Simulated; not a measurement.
Consider IrO2 in the rutile structure (space group P4_2/mnm, No. 136).

```yaml
crystal:
  lattice:
    - [4.48763, 0.00000, 0.00000]
    - [0.00000, 4.48763, 0.00000]
    - [0.00000, 0.00000, 3.16169]
  atoms:
    - { symbol: Ir, position: [0.00000, 0.00000, 0.00000] }
    - { symbol: Ir, position: [0.50000, 0.50000, 0.50000] }
    - { symbol: O, position: [0.30859, 0.30859, 0.00000] }
    - { symbol: O, position: [0.80859, 0.19141, 0.50000] }
    - { symbol: O, position: [0.19141, 0.80859, 0.50000] }
    - { symbol: O, position: [0.69141, 0.69141, 0.00000] }
```

Cartesian axes are those of the cell as printed.

Level of theory: r2SCAN (PAW; 500 eV plane waves; without spin-orbit coupling), earlier PAW set.

For the base:

* **Pressure**: 0.0 GPa
* **Shortest interatomic distance**: 1.958 Å
* **Band gap**: zero

One thing is altered: the symmetric strain tensor [-0.0211 -0.0123 -0.0097; -0.0123 0.0134 0.0143; -0.0097 0.0143 -0.0079], atoms relaxed at fixed cell.

**Question.** How does this affect the largest internal atomic displacement?

**Answer.** The largest internal atomic displacement is 0.036 Å.

**Question.** What happens to the pressure?

**Answer.** The pressure (mean of the normal stresses, compression positive) goes from zero to 5.3 GPa.

**Question.** Predict the new energy relative to the base.

**Answer.** The energy rises by 13 meV/atom.

**Question.** How does this affect the shortest interatomic distance?

**Answer.** The shortest interatomic distance shrinks by 0.0315 Å (1.958 Å → 1.927 Å).

**Question.** What does the calculation give for the band gap after the change?

**Answer.** The band gap is still zero.

Without a gap, meshes like the base's 11×11×15 leave anisotropic stresses uncertain by several tenths of a GPa, and small strain energies with them. Whether these cells are dynamically stable was not tested. No Hubbard U is applied, and correlation can decide whether such a compound is a metal. The final runs are not spin-polarised.
